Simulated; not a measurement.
Antifluorite K2O was calculated with PBE0 (PAW).

Settings: plane-wave cutoff 460 eV, 8×8×8 k mesh, Fermi–Dirac smearing 0.01 eV, scalar-relativistic PAW data made under PBE.

Results at a series of volumes:

| V (Å³/atom) | E − E_lowest (meV/atom) |
|---|---|
| 20.680 | 5.75 |
| 21.294 | 1.02 |
| 21.769 | 0.00 |
| 22.313 | 1.30 |
| 22.857 | 4.92 |

**Question.** Fit the third-order Birch–Murnaghan equation and give B0 and B′.

**Answer.** V0 = 21.761 Å³/atom, B0 = 31.3 GPa, B′ = 4.5 (fit to the energies at full precision).

Measured, for comparison: equilibrium volume per atom 22.26 Å³/atom (temperature not stated, no zero-point or thermal correction; as tabulated in Syrotyuk et al. (2015), arXiv:1510.06546). Computed less measured: equilibrium volume per atom -2.2 %.

Computed values are for the static lattice.

The program is a quantum-chemistry and plane-wave code.
